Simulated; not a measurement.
Consider this model of hydrogenated amorphous silicon (Si$_{133}$H$_{10}$).

```
CELL_PARAMETERS angstrom
     14.75731     0.32628    -0.04165
      0.32628    13.48137     0.27244
     -0.04165     0.27244    13.77444
ATOMIC_POSITIONS crystal
  Si 0.51413 0.36359 0.59303
  Si 0.90062 0.53434 0.19507
  Si 0.78185 0.67097 0.37638
  Si 0.49381 0.96782 0.85863
  Si 0.37618 0.18015 0.37577
  Si 0.78122 0.12531 0.87390
  Si 0.37734 0.29909 0.95403
  Si 0.49808 0.50260 0.97063
  Si 0.94393 0.89439 0.40932
  Si 0.80570 0.18856 0.57697
  Si 0.23801 0.37519 0.00197
  Si 0.12123 0.56982 0.40994
  Si 0.58348 0.07548 0.10730
  Si 0.55138 0.30415 0.27473
  Si 0.02749 0.43465 0.39770
  Si 0.62173 0.55706 0.06869
  Si 0.57925 0.98659 0.47377
  Si 0.87501 0.59148 0.75358
  Si 0.31714 0.04721 0.28822
  Si 0.75523 0.81401 0.02350
  Si 0.73559 0.83637 0.58748
  Si 0.28429 0.53341 0.72185
  Si 0.08216 0.68213 0.28195
  Si 0.79775 0.43709 0.78474
  Si 0.51279 0.70019 0.80299
  Si 0.98150 0.50175 0.65200
  Si 0.62356 0.11964 0.70874
  Si 0.34915 0.62554 0.27001
  Si 0.05719 0.27208 0.15316
  Si 0.12155 0.32266 0.48807
  Si 0.58528 0.91629 0.32180
  Si 0.00762 0.99030 0.69839
  Si 0.43288 0.74268 0.36057
  Si 0.70920 0.24767 0.76792
  Si 0.32275 0.13725 0.97908
  Si 0.89492 0.25303 0.45527
  Si 0.27475 0.79097 0.91383
  Si 0.47491 0.95108 0.11399
  Si 0.65691 0.41269 0.52772
  Si 0.77216 0.87589 0.17915
  Si 0.16186 0.64746 0.68607
  Si 0.50285 0.58259 0.27139
  Si 0.98149 0.77697 0.54466
  Si 0.05605 0.91512 0.84547
  Si 0.26000 0.62000 0.86956
  Si 0.43350 0.30364 0.79536
  Si 0.16514 0.82924 0.29562
  Si 0.64036 0.15317 0.96332
  Si 0.27071 0.51715 0.38033
  Si 0.68138 0.77537 0.27833
  Si 0.27893 0.35381 0.74150
  Si 0.07292 0.18282 0.85493
  Si 0.76778 0.83351 0.76244
  Si 0.66949 0.37943 0.86898
  Si 0.25069 0.51455 0.10287
  Si 0.91023 0.42390 0.51612
  Si 0.52345 0.14269 0.83708
  Si 0.91938 0.84605 0.23810
  Si 0.52670 0.44221 0.81387
  Si 0.68464 0.01462 0.22876
  Si 0.92021 0.67580 0.28911
  Si 0.32580 0.15133 0.14917
  Si 0.02878 0.87981 0.11259
  Si 0.37623 0.97137 0.98242
  Si 0.32161 0.00463 0.56311
  Si 0.73838 0.64255 0.98026
  Si 0.61560 0.45519 0.21744
  Si 0.04080 0.17867 0.52647
  Si 0.16701 0.08275 0.35944
  Si 0.88187 0.57393 0.92728
  Si 0.08723 0.13500 0.69006
  Si 0.42049 0.90330 0.26849
  Si 0.18380 0.07086 0.93225
  Si 0.39032 0.56116 0.59894
  Si 0.92933 0.28114 0.03877
  Si 0.74796 0.00819 0.75708
  Si 0.54023 0.19511 0.57517
  Si 0.25883 0.32747 0.57556
  Si 0.11972 0.98051 0.20316
  Si 0.05979 0.00931 0.45835
  Si 0.35980 0.58479 0.00207
  Si 0.12271 0.63011 0.11781
  Si 0.42481 0.73258 0.95094
  Si 0.86043 0.03380 0.63899
  Si 0.27775 0.41129 0.24605
  Si 0.53806 0.71379 0.49018
  Si 0.63051 0.58268 0.56341
  Si 0.50053 0.33993 0.05525
  Si 0.97103 0.61279 0.05968
  Si 0.04084 0.13011 0.25626
  Si 0.91669 0.40476 0.90317
  Si 0.08844 0.89294 0.58881
  Si 0.78433 0.39803 0.41423
  Si 0.29160 0.79217 0.19550
  Si 0.18223 0.78696 0.06313
  Si 0.77255 0.34762 0.64180
  Si 0.24308 0.18892 0.47094
  Si 0.40967 0.34908 0.33724
  Si 0.44761 0.08720 0.50126
  Si 0.20812 0.81564 0.68394
  Si 0.93069 0.14229 0.93908
  Si 0.10081 0.61215 0.84399
  Si 0.66310 0.73017 0.84667
  Si 0.00039 0.75476 0.84250
  Si 0.77591 0.43826 0.24122
  Si 0.35401 0.84372 0.62688
  Si 0.76146 0.67234 0.54289
  Si 0.88857 0.19760 0.29124
  Si 0.87343 0.84430 0.91428
  Si 0.57777 0.85143 0.58337
  Si 0.62140 0.86945 0.93791
  Si 0.15912 0.33198 0.85682
  Si 0.97071 0.37790 0.25186
  Si 0.67244 0.12324 0.50998
  Si 0.37309 0.42310 0.49494
  Si 0.48417 0.85696 0.72432
  Si 0.81255 0.96246 0.48879
  Si 0.66294 0.31032 0.03170
  Si 0.80368 0.28977 0.15288
  Si 0.96620 0.96983 0.97497
  Si 0.52329 0.56780 0.69146
  Si 0.90798 0.75587 0.70143
  Si 0.48237 0.19843 0.16639
  Si 0.58679 0.68953 0.17370
  Si 0.52722 0.80111 0.05585
  Si 0.78117 0.07739 0.34744
  Si 0.23847 0.06460 0.69749
  Si 0.37741 0.71642 0.51962
  Si 0.06240 0.62248 0.55911
  Si 0.21544 0.28599 0.15052
  Si 0.04553 0.45418 0.80961
  Si 0.21305 0.93166 0.81834
  Si 0.21944 0.96223 0.06805
  H  0.60362 0.25016 0.35626
  H  0.93984 0.72076 0.07150
  H  0.18924 0.28504 0.40040
  H  0.75083 0.56814 0.35393
  H  0.30074 0.13559 0.74408
  H  0.84436 0.61258 0.58074
  H  0.26437 0.98599 0.47455
  H  0.70199 0.15338 0.39176
  H  0.46439 0.40707 0.13500
  H  0.18928 0.83968 0.40126
```

Calculation: PBE, scalar-relativistic without spin-orbit coupling (plane waves to 420 eV, PAW). Neutral PBE cell, which sets geometry, pressure and energy: sampling: a 2×2×2 Γ-centred mesh; Fermi-Dirac width 0.05 eV; no spin polarisation.

It comes from a first-principles melt-quench run, relaxed afterwards. The hot cell started wider than the set density and was brought back towards it in steps. It is a model cell: composition and starting density were chosen by hand, and all elements were melted together. No dispersion term was used. Its density started from a set value of 2.20 and ended at 2.27 g/cm³. The simulated quench (nominally 1100 K/ps over its main leg) is rapid and tends to freeze in more defects than a deposited or slowly cooled glass has. A cell of this size samples the disorder only roughly. Volume and shape were free in the relaxation.

### Question
Give the pressure, the energy against reference phases and the spacing of the highest filled and lowest empty levels.

### Answer

The pressure on a 2×2×2 Γ-centred mesh is 0.06 GPa. The largest force and stress component on that mesh (the relaxation ran on the zone centre alone) is 0.19 eV/Å and 0.4 GPa. The energy relative to silicon + H2 gas (lowest mix at this level among the phases computed, not always the ambient ones) is 0.314 eV/atom. The gap on a 2×2×2 Γ-centred mesh (PBE) is within the smearing (under twice its width).

### Question
At PBE and the zone centre, how localised are the states just below and above the Fermi level (participation number: the atoms over which a state spreads)?

### Answer
The highest filled state is spread over 66.0 atoms' worth, largest on Si73, with weights by element (charge in smoothed Voronoi cells) Si 0.98, H 0.02. The lowest empty state is spread over 78.0 atoms' worth, largest on Si1, with weights by element (charge in smoothed Voronoi cells) Si 0.97, H 0.03.

The levels at the Fermi energy are partly filled. A closed spacing in one fast-quenched cell at PBE doesn't show the material to be a metal.

Neighbours within Si-Si 2.70 Å, Si-H 1.76 Å, H-H 0.90 Å count as bonded.

A PBE run started with 1 μB on atoms that lack a bond or may hold spare charge lost its moments; other starts weren't tried.
